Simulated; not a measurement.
Start of a relaxation of Zr-slab on GaN-ML (a run towards one local minimum of the spacing) (facing Zr atop Ga, held by symmetry; GaN-ML a predicted or substrate-bound sheet, here free; layers strained to one cell):

```xyz
6
Lattice="3.2070 0.0000 0.0000 -1.6035 2.7774 0.0000 0.0000 0.0000 28.7800" Properties=species:S:1:pos:R:3 pbc="T T T"
Ga     0.0000     1.8516     9.0000
N      1.6035     0.9258     9.0000
Zr     0.0000     1.8516    12.1000
Zr     0.0000     0.0000    14.6600
Zr     0.0000     1.8516    17.2200
Zr     0.0000     0.0000    19.7800
```

Computed with PBE+D3(BJ) (plane waves to 420 eV, PAW). Spin–orbit coupling is left out. Its k-point mesh 15×15×1, Fermi–Dirac width 0.05 eV. A dipole correction is on.

Held fixed: the whole cell; x and y of atoms 5, 6 are held; free forces relaxed under 0.012 eV/Å.

**Question.** What does it relax into, and how much energy is released?

**Answer.** The energy falls by 0.149 eV, and the end has space group P3m1, which the start had and the run cannot lower; the largest move of an atom within the cell is 0.255 Å (N2).

```xyz
6
Lattice="3.2070 0.0000 0.0000 -1.6035 2.7774 0.0000 0.0000 0.0000 28.7800" Properties=species:S:1:pos:R:3 pbc="T T T"
Ga     0.0000     1.8516     8.8141
N      1.6035     0.9258     8.7450
Zr     0.0000     1.8516    12.3153
Zr     0.0000     0.0000    14.7305
Zr     0.0000     1.8516    17.3678
Zr     0.0000     0.0000    19.7873
```
